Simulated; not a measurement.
FeB4: element substitutions

The reference is FeB₄ (space group Pnnm, No. 58; a = 4.4651 Å, b = 5.2606 Å, c = 2.9887 Å; non-magnetic).

Each row replaces one element on all its sites; cell and atoms are relaxed.

Level of theory: PBEsol, PAW, cutoff 420 eV, no SOC.

```tsv
case	volume per atom	space group
base	7.02 Å³	Pnnm (No. 58)
Fe → Ru	8.08 Å³	Pnnm (No. 58)
Fe → Be	6.84 Å³	Pnnm (No. 58)
B → Li	[?]	[?]
```

What belongs in the blanks?


- B → Li, volume per atom: 15.50 Å³
- B → Li, space group: P4/mnc (No. 128)

The magnetic state is the one reached from the starting moments; the real material's order can differ, and small cells can't hold many antiferromagnetic ones. Whether these cells are dynamically stable was not tested. As relaxed here, RuB4, BeB4 and Li4Fe are hypothetical phases, not in the database extracts checked. Seeded moments were not kept for the base. Spin-polarised in the final run: Li4Fe; the other runs are not.
